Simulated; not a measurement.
**How far PBE and PBEsol part for R-3m Co7W6 (μ phase), strain tensor (xx, yy, zz, yz, xz, xy) = (−0.53, −0.71, +0.02, −1.08, +0.10, +0.45) %**

The reference is Co$_{7}$W$_{6}$ (space group R-3m, No. 166; a = 4.750 Å, c = 25.578 Å (hexagonal axes); ferromagnetic; the μ phase of the Co–W system). Axes: x lies along a and z along c of the hexagonal cell.

(Cell as relaxed with PBE.)

Levels (PAW): PBE (420 eV, spin-orbit coupling left out); PBEsol (420 eV, spin-orbit coupling left out).

Each level relaxes its own structure.

```
base                      PBE    PBEsol
-------------------  --------  --------
volume per atom      12.81 Å³  12.39 Å³
lattice parameter a   4.750 Å   4.697 Å
band gap                 zero      zero
largest site moment   1.05 μB   0.86 μB
```

Modification: the symmetric strain tensor [-0.0053 0.0045 0.00095; 0.0045 -0.0071 -0.0108; 0.00095 -0.0108 0.0002]; the atoms relax in the strained cell.

```csv
quantity,PBE,PBEsol
shortest interatomic distance,2.349 Å,___
"pressure (mean of the normal stresses, compression positive)",3.7 GPa,___
energy relative to the base (free energy F),+5.1 meV/atom,___
largest site moment,0.97 μB,___
band gap,zero,___
```

Task: What does PBEsol give?

Result: 
- shortest interatomic distance, PBEsol: 2.324 Å
- pressure (mean of the normal stresses, compression positive), PBEsol: 4.1 GPa
- energy relative to the base (free energy F), PBEsol: +5.3 meV/atom
- largest site moment, PBEsol: 0.77 μB
- band gap, PBEsol: zero

PBE's shortest interatomic distance lies 0.025 Å above PBEsol's (1.1 %); PBE's pressure lies 0.4 GPa below PBEsol's; PBE's largest site moment lies 0.20 μB above PBEsol's; the two agree on the band gap. Neither level is exact; PBEsol is the comparison here, not a measurement.

The magnetic state is the one reached from the starting moments; the real material's order can differ, and small cells can't hold many antiferromagnetic ones. Without a gap, meshes like the base's 9×9×9 leave anisotropic stresses uncertain by several tenths of a GPa, and small strain energies with them. No phonon test of stability was made. Starting moments died away, wholly or in part, for the base; another magnetic solution may exist.
